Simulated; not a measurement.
A periodic model of liquid or glassy (it is in mid-quench) Si20P2O45: The frame is taken from the quench, at a set temperature of 2175 K (mean kinetic temperature of the ramp that ends there 2542 K), run with the CHGNet potential and a short-range wall. O atoms were pushed apart under 1.9 Å during the dynamics, to hinder bonds among them. The volume is set by the preparation, not predicted. It is a model cell: composition and starting density were chosen by hand, and all elements were melted together. The stretch lasted under a few ps.

```yaml
crystal:
  lattice:
    - [10.12262, 0.00000, 0.00000]
    - [0.00000, 10.12262, 0.00000]
    - [0.00000, 0.00000, 10.12262]
  atoms:
    - { symbol: Si, position: [0.14167, 0.41788, 0.43988] }
    - { symbol: Si, position: [0.07652, 0.58147, 0.22802] }
    - { symbol: Si, position: [0.38996, 0.86291, 0.98451] }
    - { symbol: Si, position: [0.44258, 0.15375, 0.49493] }
    - { symbol: Si, position: [0.35585, 0.54486, 0.10573] }
    - { symbol: Si, position: [0.33441, 0.63098, 0.80302] }
    - { symbol: Si, position: [0.44418, 0.26945, 0.21475] }
    - { symbol: Si, position: [0.81592, 0.68107, 0.30434] }
    - { symbol: Si, position: [0.18285, 0.15445, 0.24014] }
    - { symbol: Si, position: [0.61929, 0.03954, 0.91787] }
    - { symbol: Si, position: [0.68254, 0.56536, 0.08582] }
    - { symbol: Si, position: [0.94108, 0.23265, 0.59542] }
    - { symbol: Si, position: [0.68838, 0.04309, 0.62601] }
    - { symbol: Si, position: [0.89234, 0.82817, 0.52553] }
    - { symbol: Si, position: [0.99252, 0.30626, 0.10890] }
    - { symbol: Si, position: [0.34681, 0.36351, 0.67009] }
    - { symbol: Si, position: [0.13768, 0.23228, 0.83840] }
    - { symbol: Si, position: [0.10488, 0.98755, 0.44299] }
    - { symbol: Si, position: [0.14176, 0.75492, 0.61149] }
    - { symbol: Si, position: [0.68915, 0.30027, 0.02463] }
    - { symbol: P, position: [0.64856, 0.79773, 0.08265] }
    - { symbol: P, position: [0.10358, 0.92116, 0.91012] }
    - { symbol: O, position: [0.29786, 0.10471, 0.50655] }
    - { symbol: O, position: [0.97904, 0.73470, 0.62564] }
    - { symbol: O, position: [0.83218, 0.27199, 0.10683] }
    - { symbol: O, position: [0.79968, 0.71452, 0.45764] }
    - { symbol: O, position: [0.15639, 0.08363, 0.85962] }
    - { symbol: O, position: [0.23365, 0.89820, 0.00498] }
    - { symbol: O, position: [0.43339, 0.79245, 0.84831] }
    - { symbol: O, position: [0.04179, 0.17051, 0.17096] }
    - { symbol: O, position: [0.69407, 0.94547, 0.04931] }
    - { symbol: O, position: [0.08614, 0.31018, 0.96516] }
    - { symbol: O, position: [0.50648, 0.55246, 0.16708] }
    - { symbol: O, position: [0.64901, 0.99659, 0.77905] }
    - { symbol: O, position: [0.66615, 0.19534, 0.89976] }
    - { symbol: O, position: [0.07701, 0.11015, 0.54898] }
    - { symbol: O, position: [0.18752, 0.85822, 0.50162] }
    - { symbol: O, position: [0.22612, 0.65154, 0.69337] }
    - { symbol: O, position: [0.00115, 0.36368, 0.48630] }
    - { symbol: O, position: [0.71340, 0.79812, 0.22034] }
    - { symbol: O, position: [0.34401, 0.37990, 0.18938] }
    - { symbol: O, position: [0.76339, 0.54990, 0.22992] }
    - { symbol: O, position: [0.79186, 0.92256, 0.62084] }
    - { symbol: O, position: [0.46498, 0.99939, 0.97103] }
    - { symbol: O, position: [0.94405, 0.91933, 0.94514] }
    - { symbol: O, position: [0.55691, 0.02659, 0.54332] }
    - { symbol: O, position: [0.21742, 0.60159, 0.18696] }
    - { symbol: O, position: [0.28234, 0.25514, 0.77480] }
    - { symbol: O, position: [0.25183, 0.44218, 0.57168] }
    - { symbol: O, position: [0.97170, 0.71223, 0.24481] }
    - { symbol: O, position: [0.15382, 0.99672, 0.29973] }
    - { symbol: O, position: [0.96213, 0.91191, 0.40536] }
    - { symbol: O, position: [0.10298, 0.57146, 0.38193] }
    - { symbol: O, position: [0.01218, 0.26107, 0.73314] }
    - { symbol: O, position: [0.63337, 0.45453, 0.97446] }
    - { symbol: O, position: [0.00650, 0.45585, 0.18758] }
    - { symbol: O, position: [0.46901, 0.18261, 0.34676] }
    - { symbol: O, position: [0.19922, 0.28059, 0.35825] }
    - { symbol: O, position: [0.70048, 0.68258, 0.98486] }
    - { symbol: O, position: [0.32782, 0.13598, 0.14778] }
    - { symbol: O, position: [0.49190, 0.77232, 0.09522] }
    - { symbol: O, position: [0.40709, 0.50541, 0.74192] }
    - { symbol: O, position: [0.56116, 0.27767, 0.12000] }
    - { symbol: O, position: [0.30449, 0.57797, 0.95791] }
    - { symbol: O, position: [0.14579, 0.82848, 0.79737] }
    - { symbol: O, position: [0.48033, 0.28648, 0.58390] }
    - { symbol: O, position: [0.78623, 0.18829, 0.60435] }
```

The numbers are results of PBE, scalar-relativistic without spin-orbit coupling (plane waves to 420 eV, PAW), not measurements. Sampling: the zone centre alone; Fermi-Dirac width 0.1 eV; no spin polarisation.

Q: What static pressure (without the ions' kinetic part) does the frame have on this sampling and cutoff?

A: -7.0 kbar

Q: Give the DFT forces beside those of the CHGNet potential, and the mean absolute difference of the components.

A: 
```
atom     Fx     Fy     Fz  Fx CHGNet  Fy CHGNet  Fz CHGNet
----  -----  -----  -----  ---------  ---------  ---------
Si1    1.71  -1.82   1.25       1.62      -0.53       1.28
Si2   -2.53   4.86   2.51      -2.67       5.09       2.66
Si3    0.07   0.80  -1.00       0.23       0.40      -0.68
Si4   -0.68  -2.19   3.07       1.51      -1.53       2.69
Si5   -1.08  -2.90   3.62      -0.64      -2.26       3.67
Si6    2.96   1.50   2.26       2.61       1.29       2.49
Si7   -3.60  -6.19   0.82      -3.53      -5.24       0.11
Si8    2.12   2.71  -1.88       1.94       2.55      -2.08
Si9    4.57  -1.74   1.62       4.16      -1.60       1.22
Si10  -2.17   0.06   4.14      -2.09      -0.04       4.10
Si11  -5.02  -5.49   2.89      -4.97      -5.44       2.89
Si12   4.57  -1.11  -2.45       4.36      -0.31      -2.39
Si13   1.64   0.16   0.86       1.70      -0.12       1.42
Si14  -2.12   1.97   1.13      -2.26       1.72       1.01
Si15   0.63   1.19  -2.05       0.35       1.76      -1.97
Si16   3.02  -0.56  -0.88       3.04       0.12      -0.30
Si17  -2.03   0.80  -2.03      -2.26       0.96      -2.02
Si18   0.10   1.51   3.29      -0.72       0.80       2.73
Si19  -1.80   2.09   3.28      -1.84       1.61       3.54
Si20  -1.36  -0.53  -0.20      -1.53       0.10      -0.52
P21   -0.72   5.19   0.42      -0.56       4.11       0.54
P22   -3.14   2.74  -1.37      -2.74       2.46      -2.02
O23    0.43  -1.07   0.57      -0.44      -1.38       0.75
O24    1.84   0.21  -0.87       2.07       0.40      -0.98
O25   -1.51   1.62  -1.86      -1.37       1.51      -1.87
O26   -1.01  -1.06  -1.21      -0.91      -0.83      -0.72
O27   -1.19  -6.89   1.96      -1.26      -7.25       2.11
O28   -0.86  -0.75   1.33      -1.18      -0.70       1.58
O29   -2.41  -4.39  -1.84      -2.46      -4.47      -2.11
O30   -0.60   0.68   0.02      -0.32       0.52       0.30
O31   -1.13  -0.92  -2.18      -1.30      -0.60      -2.58
O32   -1.64   1.84   3.07      -1.65       1.72       3.08
O33    2.19   0.91  -1.40       1.63       1.23      -1.30
O34    0.23  -0.84  -3.31       0.19      -0.68      -3.18
O35    0.34   0.66   2.42       0.39       0.89       2.63
O36   -4.26   0.30  -0.31      -3.98       0.21      -0.16
O37    0.64  -1.80   1.65       0.52      -1.40       1.64
O38   -0.43  -0.44  -1.82      -0.76       0.23      -1.53
O39   -3.54  -2.04   2.53      -3.64      -2.39       2.70
O40    0.45  -1.97   0.95       0.66      -2.36       1.09
O41   -2.09   5.83  -2.25      -2.14       5.25      -1.89
O42   -1.07  -0.94  -1.85      -1.09      -0.72      -1.81
O43    2.37  -1.88  -2.47       2.71      -1.85      -2.90
O44    2.34   2.52  -0.73       2.45       2.85      -0.56
O45    6.35   0.06  -0.43       6.22       0.16      -0.32
O46   -0.69   2.11  -1.09      -1.40       2.44      -1.46
O47    6.56   1.12  -3.79       6.82       0.86      -4.18
O48    1.09   2.79  -0.71       1.35       2.87      -1.20
O49   -2.60  -0.85  -3.30      -2.72      -1.29      -3.51
O50   -1.77  -1.69  -0.78      -1.85      -1.77      -0.96
O51    1.97   3.18  -3.74       2.32       3.42      -3.47
O52   -1.33  -0.55   2.14      -1.25      -0.24       2.51
O53    1.32  -2.82   4.54       1.47      -3.52       4.91
O54    0.01   0.89   1.29       0.10       0.78       1.17
O55    3.96  -1.53   0.99       4.03      -1.69       0.76
O56   -2.30  -6.20  -3.48      -2.28      -6.69      -3.62
O57    2.55   2.22  -3.24       2.33       1.79      -2.43
O58   -1.08   0.89  -1.21      -0.85       0.61      -1.41
O59    0.62   3.62   0.20       0.71       4.13      -0.10
O60   -1.74   2.24   2.27      -1.93       1.86       2.15
O61    0.44   2.60  -0.61       0.58       2.30      -0.59
O62    1.28  -1.96   0.05       1.76      -2.45      -0.06
O63    4.02  -0.71  -1.38       3.87      -1.00      -0.84
O64    0.26   0.42  -0.65       0.30       0.45      -0.76
O65   -0.58   1.09  -0.67      -0.66       1.16      -0.89
O66   -2.01   1.41   2.00      -2.38       1.06       1.86
O67   -0.54  -0.94  -0.10      -0.40      -1.34      -0.22
```
(forces in eV/Å)
Mean absolute difference 0.273 eV/Å against an r.m.s. DFT component of 2.33 eV/Å.
